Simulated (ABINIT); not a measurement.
ABINIT 10.0.3, DFT, PBE, plane waves, JTH v2.0 PBE PAW: LiAsF6 (from the phase in space group 148, mp-9144) (LiF6As), 8 atoms. Basis and mesh were picked for this test and aren't claimed converged.

```json
{
 "cell": "5.16, 5.16, 5.16 Å; 56.5, 56.5, 56.5°",
 "task": "scf",
 "ecut": "17.5 Ha",
 "pawecutdg": "35 Ha",
 "nband": "32",
 "k mesh (ngkpt)": "4×4×4",
 "shiftk": "0×0×0",
 "nstep": "100",
 "tolvrs": "1e-09",
 "occopt": "7",
 "tsmear": "0.002 Ha",
 "prtwf": "0",
 "prtden": "0",
 "paral_kgb": "1",
 "ranks over k-points and spins (np_spkpt)": "2",
 "ranks over bands (npband)": "1",
 "ranks over FFT planes (npfft)": "1",
 "bands a rank in one block (bandpp)": "32",
 "wfoptalg": "114",
 "nline": "4 (default)",
 "kptopt": "1 (default)",
 "k-points after symmetry": "14",
 "bands": "32",
 "symmetry_operations": "6"
}
```

Settings of this run: diemac = 12, npulayit = 7, iprcel = 0, iscf = 17, diemix = 0.2, dielng = 1.07748; 2 ranks.

```
iteration  deltaE (Ha)     residm      nres2
---------  -----------  ---------  ---------
1           -2.681E+02  5.337E-04  5.324E+01
2            9.813E-02  7.195E-06  2.064E+01
3            6.043E-02  1.518E-05  4.361E+00
4            9.209E-03  8.986E-06  1.721E-01
5           -2.625E-04  2.944E-06  1.011E-01
6            3.207E-04  4.149E-07  1.921E-03
7           -1.982E-05  1.832E-07  8.577E-04
8           -9.831E-06  1.910E-07  1.793E-04
9           -5.456E-06  1.956E-08  7.512E-05
10          -3.354E-06  4.207E-08  4.026E-05
11          -2.196E-06  1.470E-09  2.548E-05
12          -1.401E-06  6.216E-09  1.627E-05
13          -9.018E-07  5.799E-10  1.044E-05
14          -5.772E-07  1.186E-09  6.644E-06
15          -3.697E-07  3.582E-10  4.253E-06
16          -2.359E-07  5.651E-10  2.725E-06
17          -1.514E-07  1.525E-10  1.743E-06
18          -9.668E-08  2.050E-10  1.116E-06
19          -6.183E-08  1.155E-10  7.145E-07
20          -3.983E-08  8.559E-11  4.577E-07
21          -2.538E-08  6.134E-11  2.935E-07
22          -1.622E-08  2.303E-11  1.882E-07
23          -1.029E-08  2.151E-11  1.202E-07
24          -6.714E-09  1.537E-11  7.683E-08
25          -4.297E-09  1.115E-11  4.916E-08
26          -2.739E-09  3.293E-12  3.149E-08
27          -1.753E-09  4.666E-12  2.012E-08
28          -1.119E-09  5.629E-13  1.288E-08
29          -7.101E-10  1.075E-12  8.251E-09
30          -4.534E-10  1.224E-13  5.289E-09
31          -2.890E-10  3.133E-13  3.384E-09
32          -1.824E-10  3.010E-14  2.165E-09
33          -1.195E-10  8.781E-14  1.385E-09
34          -7.606E-11  9.612E-15  8.886E-10
```

It converged after 34 SCF iterations.

Q: The cycle is slow. Which setting should be changed?

A: This is not unique; one that fits is diemix = 0.7 (default) (10 SCF iterations) or diemix = 1 (10 SCF iterations), all else kept. The other changes of this size gave: diemix = 0.4 (16). The first change moves the result by: energy under 0.001 meV/atom, forces (largest component) under 0.001 meV/Å, pressure under 0.001 GPa. Counts are of single runs.
